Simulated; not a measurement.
Step 3 of the relaxation of Mo vacancy + N vacancy in Mo2N (I4_1/amd), charge 0: positions (Å) and forces (eV/Å). These are PBE, PAW (plane waves to 420 eV) values and carry that method's errors. 4×4×5 shifted k-points, no spin polarisation. The relaxation began from host sites. No random moves were made, so the site's symmetry is held.

```
46
Lattice="8.5078 0.0000 0.0000 0.0000 8.5078 0.0000 0.0000 0.0000 8.0264" Properties=species:S:1:pos:R:3:forces:R:3 pbc="T T T"
Mo     0.0000     0.0000     5.8483    0.0000    0.0000    0.0703
Mo     0.0000     2.2502     0.0854    0.0000   -0.0291    0.0684
Mo     0.0000     2.1222     3.9252    0.0000    0.0477   -0.0285
Mo     2.0869     0.0000     4.0117    0.0626    0.0000    0.0484
Mo     2.1587     0.0000     7.9480    0.1245    0.0000   -0.0582
Mo     2.1278     2.0847     2.1169    0.0059    0.0181    0.0399
Mo     2.1173     2.1233     5.9151   -0.0109    0.0424    0.0297
N      0.0000     2.1191     6.0058    0.0000   -0.2441   -0.0502
N      2.1064     0.0000     1.9808   -0.1547    0.0000   -0.0819
N      2.1140     2.1200     0.0028   -0.1011   -0.0478    0.0144
Mo     0.0000     4.2539     1.9273    0.0000    0.0000   -0.0352
Mo     0.0000     4.2539     6.1466    0.0000    0.0000   -0.0808
Mo     0.0000     6.2576     0.0854    0.0000    0.0291    0.0684
Mo     0.0000     6.3857     3.9252    0.0000   -0.0477   -0.0285
Mo     2.1289     4.2539     4.0939    0.0819    0.0000   -0.0294
Mo     2.0941     4.2539     7.9288    0.0213    0.0000   -0.0676
Mo     2.1278     6.4231     2.1169    0.0059   -0.0181    0.0399
Mo     2.1173     6.3845     5.9151   -0.0109   -0.0424    0.0297
N      0.0000     4.2539     4.0526    0.0000    0.0000    0.1222
N      0.0000     6.3887     6.0058    0.0000    0.2441   -0.0502
N      2.1261     4.2539     1.9964    0.0303    0.0000   -0.1007
N      2.1140     6.3878     0.0028   -0.1011    0.0478    0.0144
Mo     4.2539     0.0000     1.9836    0.0000    0.0000   -0.0139
Mo     4.2539     0.0000     6.1515    0.0000    0.0000    0.0400
Mo     4.2539     2.1039     0.1256    0.0000   -0.0578   -0.0478
Mo     4.2539     2.1238     3.9524    0.0000    0.0279   -0.0478
Mo     6.4209     0.0000     4.0117   -0.0626    0.0000    0.0484
Mo     6.3492     0.0000     7.9480   -0.1245    0.0000   -0.0582
Mo     6.3801     2.0847     2.1169   -0.0059    0.0181    0.0399
Mo     6.3905     2.1233     5.9151    0.0109    0.0424    0.0297
N      4.2539     0.0000     4.0541    0.0000    0.0000    0.0630
N      4.2539     2.1266     6.0529    0.0000   -0.0252    0.0212
N      6.4014     0.0000     1.9808    0.1547    0.0000   -0.0819
N      6.3939     2.1200     0.0028    0.1011   -0.0478    0.0144
Mo     4.2539     4.2539     1.9405    0.0000    0.0000    0.1005
Mo     4.2539     4.2539     6.1495    0.0000    0.0000    0.0319
Mo     4.2539     6.4039     0.1256    0.0000    0.0578   -0.0478
Mo     4.2539     6.3840     3.9524    0.0000   -0.0279   -0.0478
Mo     6.3790     4.2539     4.0939   -0.0819    0.0000   -0.0294
Mo     6.4137     4.2539     7.9288   -0.0213    0.0000   -0.0676
Mo     6.3801     6.4231     2.1169   -0.0059   -0.0181    0.0399
Mo     6.3905     6.3845     5.9151    0.0109   -0.0424    0.0297
N      4.2539     4.2539     4.0407    0.0000    0.0000    0.1146
N      4.2539     6.3812     6.0529    0.0000    0.0252    0.0212
N      6.3817     4.2539     1.9964   -0.0303    0.0000   -0.1007
N      6.3939     6.3878     0.0028    0.1011    0.0478    0.0144
```

The cell's energy here lies 0.048 eV above the relaxed end, reached after 13 steps.
